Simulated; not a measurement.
Model: C(111) 1x1 surface, 12 top atoms, 3 bilayers, bottom bilayer H-capped and fixed, every top atom capped by H; cell 7.5 x 8.7 Å; about 5 Å thick over the host's atoms, 36 atoms held. All values below come from PBE-D3(BJ) (plane waves to 420 eV, PAW). k mesh 2 x 1 x 1. The slab states were run without spin polarisation. Slab thickness, cell and mesh are as stated and are not converged limits. Energies are static: no zero-point or thermal part. Each state was relaxed from one prepared geometry.

One F2 a cell is brought to C(111):H. Relaxed result near the molecule:

```
atom   x (Å)  y (Å)  z (Å)
-----  -----  -----  -----
C(16)  0.001  4.360  6.716
C(17)  1.257  6.537  6.719
H(30)  0.022  4.370  7.820
H(31)  1.267  6.518  7.819
C(48)  2.515  4.360  6.719
C(49)  3.772  6.537  6.717
H(62)  2.503  4.375  7.820
H(63)  3.751  6.523  7.820
F(u0)  1.120  5.010  9.523
F(u1)  2.665  5.932  9.545
```

**Question.** What is the energy change on arrival against the free F2 and the slab before, and how much of it is dispersion?

**Answer.** -0.69 eV (negative: bound); the D3 term gives -0.13 eV of it. Its closest contacts to the rest of the cell: F(u1)...H(63) 2.12 Å, F(u0)...H(30) 2.12 Å, F(u0)...H(31) 2.28 Å. The F–F bond has stretched far beyond its gas-phase length, yet neither F atom has bonded to the surface. PBE tends to overstate electron transfer to F2, so the stretch and the binding may both be too large.
